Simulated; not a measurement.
## MgSe: energy against strain

MgSe (rock salt, Fm-3m, 20.485 Å³/atom and stress up to 0.01 GPa in the relaxed cell) under an equal strain ε in the (111) plane with the normal axis free, as in a coherent film. r2SCAN in a plane-wave DFT program (PAW, default set), 500 eV, 10×10×10 Γ-centred mesh, Fermi-Dirac smearing 0.05 eV; ions are relaxed, or left where forces stay under 0.02 eV/Å, within the symmetry of each cell.

Here s stands for strain and y for E less E0.

```
strain (%)  E less E0 (meV/atom)
----------  --------------------
-2.50                          ?
-1.25                       3.00
-0.83                       1.30
-0.42                       0.33
0.00                        0.00
0.42                        0.34
0.83                        1.29
1.25                        2.88
```

Question: Using a parabola, estimate the missing y at s = -2.50 from the other rows, showing the fit.

Answer: Least squares gives y = 0.001 - 0.0317·s + 1.8803·s². Residuals (row less fit): 0.021, -0.023, -0.016, -0.001, 0.021, 0.020, -0.019; standard error 0.025 (degrees of freedom: 4). The quadratic coefficient over the volume, 1.8803 meV × 10⁴ × 0.1602 / 20.485 Å³, is the biaxial elastic modulus of this plane = 147 ± 1 GPa (± standard error of the fit, which holds the terms cut off). At the withheld row, y = 0.001 - 0.0317 × (-2.50) + 1.8803 × (-2.50)² = 11.832 meV/atom. The calculation gives 12.37 meV/atom, 0.538 meV/atom above the prediction (4.3 % of the range of y in the table). The row lies outside the fitted rows, so this is an extrapolation. From the scatter of the fitted rows alone, a prediction at this place has a standard error of 0.094 meV/atom, so the miss is 5.7 times that.

A polynomial of degree 3 through the 12 other runs of the series gives 12.36 there, so most of the miss is curvature that the fit leaves out. Rows are the converged runs of the series near zero and its far end; series whose fitted rows scatter by over a few per cent of the range, as at a crossing or softening among them, aren't shown in this form, nor equations of state whose B0' disagrees with the runs' pressures. Most that stay on the fit to the last digits aren't either.
